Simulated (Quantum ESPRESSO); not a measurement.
# A self-consistent single point of In2GaAs3 (I-4m2, 6 atoms in the cell) with Quantum ESPRESSO

Level of theory: PBEsol, GBRV 1.5 ultrasoft (PBESOL) pseudopotentials (plane waves; Quantum ESPRESSO).

This input was run:

```fortran
&CONTROL
  calculation = 'scf',
  outdir = './tmp',
  pseudo_dir = './',
  tprnfor = .true.,
  tstress = .true.,
/
&SYSTEM
  ibrav = 0,
  nat = 6,
  ntyp = 3,
  ecutwfc = 50,
  ecutrho = 250,
  occupations = 'smearing',
  smearing = 'fd',
  degauss = 0.0073499,
/
&ELECTRONS
  conv_thr = 1.0d-10,
/
ATOMIC_SPECIES
In   114.8180  in_pbesol_v1.4.uspp.F.UPF
Ga    69.7230  ga_pbesol_v1.4.uspp.F.UPF
As    74.9216  as_pbesol_v1.uspp.F.UPF
CELL_PARAMETERS {angstrom}
  -2.1401850000     2.1401850000     9.0600650000
   2.1401850000    -2.1401850000     9.0600650000
   2.1401850000     2.1401850000    -9.0600650000
ATOMIC_POSITIONS {angstrom}
In    0.0000000000    0.0000000000    6.1021349788
In    0.0000000000    0.0000000000   12.0179950212
Ga    0.0000000000    0.0000000000    0.0000000000
As    2.1401850000    0.0000000000    4.5300325000
As    0.0000000000    2.1401850000    1.3675262111
As    0.0000000000    2.1401850000    7.6925387889
K_POINTS {automatic}
5 5 5  0 0 0
```

Output, abridged:

```
     Message from routine setup:
     using ibrav=0 with symmetry is DISCOURAGED, use correct ibrav instead
     G-vector sticks info
     --------------------
     sticks:   dense  smooth     PW     G-vecs:    dense   smooth      PW
     Sum        3887    3113    925                74943    53537    8663

     bravais-lattice index     =            0
     lattice parameter (alat)  =      18.0511  a.u.
     unit-cell volume          =    1120.1870 (a.u.)^3
     number of atoms/cell      =            6
     number of atomic types    =            3
     number of electrons       =        60.00
     number of Kohn-Sham states=           36
     kinetic-energy cutoff     =      50.0000  Ry
     charge density cutoff     =     250.0000  Ry
     scf convergence threshold =      1.0E-10
     mixing beta               =       0.7000
     number of iterations used =            8  plain     mixing
     Exchange-correlation= SLA  PW   PSX  PSC
                           (   1   4  10   8   0   0   0)

     crystal axes: (cart. coord. in units of alat)
               a(1) = (  -0.224050   0.224050   0.948474 )
               a(2) = (   0.224050  -0.224050   0.948474 )
               a(3) = (   0.224050   0.224050  -0.948474 )

     reciprocal axes: (cart. coord. in units 2 pi/alat)
               b(1) = (  0.000000  2.231642  0.527163 )
               b(2) = (  2.231642  0.000000  0.527163 )
               b(3) = (  2.231642  2.231642  0.000000 )

     ./in_pbesol_v1.4.uspp.F.UPF
     Pseudo is Ultrasoft + core correction, Zval = 13.0
     Using radial grid of  889 points,  6 beta functions with:
     Q(r) pseudized with  6 coefficients,  rinner =    1.400   1.400   1.400
                                                       1.400   1.400

     ./ga_pbesol_v1.4.uspp.F.UPF
     Pseudo is Ultrasoft + core correction, Zval = 19.0
     Using radial grid of  871 points,  6 beta functions with:
     Q(r) pseudized with  8 coefficients,  rinner =    1.250   1.250   1.250
                                                       1.250   1.250

     ./as_pbesol_v1.uspp.F.UPF
     Pseudo is Ultrasoft + core correction, Zval =  5.0
     Using radial grid of  875 points,  6 beta functions with:
     Q(r) pseudized with  8 coefficients,  rinner =    1.300   1.300   1.300
                                                       1.300   1.300

     atomic species   valence    mass     pseudopotential
     In               13.00   114.81800     In( 1.00)
     Ga               19.00    69.72300     Ga( 1.00)
     As                5.00    74.92160     As( 1.00)

      8 Sym. Ops. (no inversion) found

   Cartesian axes

     site n.     atom                  positions (alat units)
         1        In     tau(   1) = (   0.0000000   0.0000000   0.6388162  )
         2        In     tau(   2) = (   0.0000000   0.0000000   1.2581318  )
         3        Ga     tau(   3) = (   0.0000000   0.0000000   0.0000000  )
         4        As     tau(   4) = (   0.2240503   0.0000000   0.4742370  )
         5        As     tau(   5) = (   0.0000000   0.2240503   0.1431627  )
         6        As     tau(   6) = (   0.0000000   0.2240503   0.8053114  )

     number of k points=    18  Fermi-Dirac smearing, width (Ry)=  0.0073
                       cart. coord. in units 2pi/alat
        k(    1) = (   0.0000000   0.0000000   0.0000000), wk =   0.0160000
        k(    2) = (   0.4463284   0.4463284   0.0000000), wk =   0.0640000
        k(    3) = (   0.8926569   0.8926569   0.0000000), wk =   0.0640000
   [... 15 lines left out ...]

     Dense  grid:    74943 G-vectors     FFT dimensions: (  96,  96,  96)

     Smooth grid:    53537 G-vectors     FFT dimensions: (  81,  81,  81)

     Initial potential from superposition of free atoms

     starting charge      55.9993, renormalised to      60.0000

     Self-consistent Calculation

     iteration #  1     ecut=    50.00 Ry     beta= 0.70
     Davidson diagonalization with overlap
     ethr =  1.00E-02,  avg # of iterations =  8.1

     total energy              =    -674.86207958 Ry
     estimated scf accuracy    <     157.53961047 Ry

     iteration #  2     ecut=    50.00 Ry     beta= 0.70
     Davidson diagonalization with overlap
     ethr =  1.00E-02,  avg # of iterations = 12.7

     total energy              =    -703.27266587 Ry
     estimated scf accuracy    <    1178.09978273 Ry

     iteration #  3     ecut=    50.00 Ry     beta= 0.70
     Davidson diagonalization with overlap
     ethr =  1.00E-02,  avg # of iterations = 10.2

     total energy              =    -794.30138918 Ry
     estimated scf accuracy    <     138.33816808 Ry

   [... 15 blocks of this kind left out ...]

     iteration # 19     ecut=    50.00 Ry     beta= 0.70
     Davidson diagonalization with overlap
     ethr =  6.06E-12,  avg # of iterations =  2.0

     total energy              =    -801.40581106 Ry
     estimated scf accuracy    <          4.8E-10 Ry

     iteration # 20     ecut=    50.00 Ry     beta= 0.70
     Davidson diagonalization with overlap
     ethr =  7.93E-13,  avg # of iterations =  3.4

     End of self-consistent calculation

          k = 0.0000 0.0000 0.0000 (  6695 PWs)   bands (ev):

   -88.1840 -88.1631 -88.1631  -8.7757  -8.7258  -8.7258  -8.6997  -8.6685
    -8.4130  -8.3299  -8.2684  -8.2684  -8.2345  -8.2345  -8.1981  -8.1860
    -8.1769  -8.1682  -5.8295  -4.6011  -4.4852   1.0655   1.1492   3.8314
     3.8314   4.2875   4.2875   5.4198   5.8866   5.9645   5.9645   7.5684
     7.6059   8.2313   8.7021   9.7339

          k = 0.4463 0.4463 0.0000 (  6695 PWs)   bands (ev):

   -88.1840 -88.1631 -88.1631  -8.7684  -8.7415  -8.7231  -8.6950  -8.6724
    -8.4024  -8.3134  -8.3049  -8.2594  -8.2490  -8.2448  -8.1869  -8.1863
    -8.1773  -8.1769  -5.3303  -4.3144  -4.2679   0.5017   0.7549   2.7126
     3.0922   3.1348   4.3005   4.3188   4.9062   4.9768   8.2407   8.4833
     8.8855   9.1083   9.5871  10.1069

   [... 16 blocks of this kind left out ...]

     the Fermi energy is     6.1083 ev

!    total energy              =    -801.40581106 Ry
     estimated scf accuracy    <          1.9E-11 Ry
     smearing contrib. (-TS)   =      -0.00051849 Ry
     internal energy E=F+TS    =    -801.40529257 Ry

     The total energy is F=E-TS. E is the sum of the following terms:
     one-electron contribution =    -565.91853709 Ry
     hartree contribution      =     312.93122166 Ry
     xc contribution           =    -216.48869600 Ry
     ewald contribution        =    -331.92928114 Ry

     convergence has been achieved in  20 iterations

     Forces acting on atoms (cartesian axes, Ry/au):

     atom    1 type  1   force =    -0.00000000   -0.00000000    0.00170966
     atom    2 type  1   force =     0.00000000    0.00000000   -0.00170966
     atom    3 type  2   force =    -0.00000000    0.00000000    0.00000000
     atom    4 type  3   force =    -0.00000000    0.00000000    0.00000000
     atom    5 type  3   force =     0.00000000    0.00000000    0.00004472
     atom    6 type  3   force =     0.00000000    0.00000000   -0.00004472

     Total force =     0.002419     Total SCF correction =     0.000021

          total   stress  (Ry/bohr**3)                   (kbar)     P=      -25.97
  -0.00017588   0.00000000   0.00000000          -25.87        0.00        0.00
   0.00000000  -0.00017588   0.00000000            0.00      -25.87        0.00
   0.00000000   0.00000000  -0.00017788            0.00        0.00      -26.17

   JOB DONE.
```

The run converged in 20 iterations.

The starting cell comes from a database of computed structures (which also holds hypothetical and non-ambient phases and stackings), without a prior relaxation at this level. The run gives no clean gap (levels at the Fermi energy touch, overlap or are partly filled at this smearing), which alone does not show that the compound is a metal.

Cost on one core of a shared machine: roughly 10 min.
